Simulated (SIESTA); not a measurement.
```xyz
6
Lattice="1.5703 -2.7198 0.0000 1.5703 2.7198 0.0000 0.0000 0.0000 12.2830" Properties=species:S:1:pos:R:3 pbc="T T T"
W      1.5703     0.9066     3.2208
W      1.5703    -0.9066     9.2123
S      1.5703     0.9066    10.7845
S      1.5703    -0.9066     4.6430
S      1.5703    -0.9066     1.4985
S      1.5703     0.9066     7.6401
```

Method of the run: GGA PBE, numerical atomic orbitals DZP, PseudoDojo PBE standard norm-conserving potentials (rewritten from UPF to PSML) run with SIESTA.

The set-up and first iterations of a SIESTA log for WS2 (P3m1, 6 atoms in the cell):

```
reinit: Reading from file input.fdf

reinit: System Name: WS2
reinit: System Label: siesta

coor:   Atomic-coordinates input format  =     Fractional

siesta: Atomic coordinates (Bohr) and species
siesta:      2.96739   1.71323   6.08636  1        1
siesta:      2.96739  -1.71323  17.40869  1        2
siesta:      2.96739   1.71323  20.37977  2        3
siesta:      2.96739  -1.71323   8.77398  2        4
siesta:      2.96739  -1.71323   2.83181  2        5
siesta:      2.96739   1.71323  14.43760  2        6

siesta: System type = bulk

initatomlists: Number of atoms, orbitals, and projectors:      6    90   136

siesta: ******************** Simulation parameters ****************************
redata: Spin configuration                          = none
redata: Time-Reversal Symmetry                      = T
redata: Number of Atomic Species                    =        2
redata: Mesh Cutoff                                 =   400.0000 Ry
   [... lines left out ...]
diag: Use parallel 2D distribution                  =   F
diag: Parallel block-size                           = 64
diag: Parallel distribution                         =     1 x     1
diag: Used triangular part                          = Lower
diag: Absolute tolerance                            =  0.100E-15
diag: Orthogonalization factor                      =  0.100E-05
diag: Memory factor                                 =  1.0000

superc: Internal auxiliary supercell:     5 x     5 x     3  =      75
superc: Number of atoms, orbitals, and projectors:    450   6750  10200

                        Begin FIRE opt. move =      0

superc: Internal auxiliary supercell:     5 x     5 x     3  =      75
superc: Number of atoms, orbitals, and projectors:    450   6750  10200

outcell: Unit cell vectors (Ang):
        1.570275   -2.719796    0.000000
        1.570275    2.719796    0.000000
        0.000000    0.000000   12.283040

outcell: Cell vector modules (Ang)   :    3.140550    3.140550   12.283040
outcell: Cell angles (23,13,12) (deg):     90.0000     90.0000    120.0000
outcell: Cell volume (Ang**3)        :    104.9175
new_DM -- step:     1
Initializing Density Matrix...

Attempting to read DM from file... Failed...
DM filled with atomic data:

InitMesh: MESH = 36 x 36 x 150 = 194400
InitMesh: Mesh cutoff (required, used) =   400.000   412.167 Ry

stepf: Fermi-Dirac step function
        iscf     Eharris(eV)        E_KS(eV)     FreeEng(eV)     dDmax    Ef(eV) dHmax(eV)
   scf:    1    -5274.327157    -5311.648899    -5311.648909  1.569675 -1.829474 16.680231
   scf:    2    -5330.521016    -5322.665820    -5322.665829  0.197262 -2.239222  9.420582
   scf:    3    -5327.760594    -5326.566527    -5326.566541  0.164457 -2.621869  2.089232
   scf:    4    -5326.860083    -5326.726375    -5326.726390  0.022083 -2.684556  1.503136
   scf:    5    -5326.944571    -5326.879932    -5326.879942  0.045653 -2.859205  0.603091
```

The run relaxes the atoms in a fixed cell with FIRE, in at most 40 steps, until the largest force is below 0.001 eV/Å. How does the run end?

The relaxation ended unconverged: it used up its steps with a largest force of 0.035 eV/Å, still above the tolerance. Each SCF cycle shown did converge. It gives no final result for the task that was set. The log goes on:

```
   [... 4 lines left out ...]
   scf:   10    -5326.909207    -5326.910143    -5326.910154  0.002917 -2.903447  0.077273
   scf:   11    -5326.910432    -5326.910459    -5326.910471  0.001755 -2.906239  0.013252
   scf:   12    -5326.910473    -5326.910471    -5326.910483  0.000331 -2.905669  0.001224
   scf:   13    -5326.910471    -5326.910471    -5326.910483  0.000027 -2.905642  0.000930
SCF Convergence by DM+H criterion
max |DM_out - DM_in|         :     0.0000268783
max |H_out - H_in|      (eV) :     0.0009295885
SCF cycle converged after 13 iterations

Using DM_out to compute the final energy and forces

siesta: E_KS(eV) =            -5326.9105

siesta: E_KS - E_eggbox =     -5326.9105

siesta: Atomic forces (eV/Ang):
     1    0.000000   -0.000112   -5.026501
     2   -0.000000    0.000105    0.008116
     3    0.000000   -0.000055    0.436301
     4   -0.000000    0.000079    3.355248
     5   -0.000000    0.000038    1.644956
     6   -0.000000   -0.000055   -0.415342
   Tot    0.000000   -0.000000    0.002777
   Max    5.026501
   Res    1.483094    sqrt( Sum f_i^2 / 3N )
   Max    5.026501    constrained

Stress tensor Voigt[x,y,z,yz,xz,xy] (kbar):      -76.26      -76.29      -77.67       -0.00        0.00        0.00
(Free)E + p*V (eV/cell)    -5321.8851
Target enthalpy (eV/cell)    -5326.9105
FIRE: No of elements:     18

   [... lines left out ...]
outcell: Cell volume (Ang**3)        :    104.9175
        iscf     Eharris(eV)        E_KS(eV)     FreeEng(eV)     dDmax    Ef(eV) dHmax(eV)
siesta: FreeEng =     -5327.305970
siesta: Cell volume =        104.917494 Ang**3
siesta:          43.38663964         43.04452331  kBar
   [... lines left out ...]
              0.047   0.052   0.050   0.052   0.047
   4  6.067   1.597   0.125   1.243   1.422   1.243   0.076   0.036   0.076
   [... 5 lines left out ...]

mulliken: Qtot =       52.000

Mulliken Atomic Populations:
Atom #   charge [q] valence [e]  Species
     1     0.131944   13.868056  W
     2     0.132850   13.867150  W
     3    -0.065145    6.065145  S
     4    -0.066641    6.066641  S
     5    -0.065330    6.065330  S
     6    -0.067678    6.067678  S
 Total     0.000000
```

The starting cell has typed, rounded lattice constants, without a prior relaxation at this level. Its lattice was rescaled by up to half a per cent. For this run, on top of that: one atom moved by 0.15 angstrom. Values carry the incompleteness of an atom-centred basis.

The run was DFT, GGA PBE, numerical atomic orbitals DZP, PseudoDojo PBE standard norm-conserving potentials (rewritten from UPF to PSML). Main settings of its input:

- XC.functional = GGA
- XC.authors = PBE
- potentials = PseudoDojo PBE standard
- PAO.BasisSize = DZP
- PAO.EnergyShift = 0.01 Ry
- MeshCutoff = 400 Ry
- kgrid.MonkhorstPack = 4 4 1
- OccupationFunction = FD
- ElectronicTemperature = 0.05 eV
- MD.TypeOfRun = FIRE
- MD.Steps = 40
- MD.MaxForceTol = 0.001 eV/Ang
- MaxSCFIterations = 150
- SCF.Mixer.Method = Pulay
- SCF.Mixer.Weight = 0.1
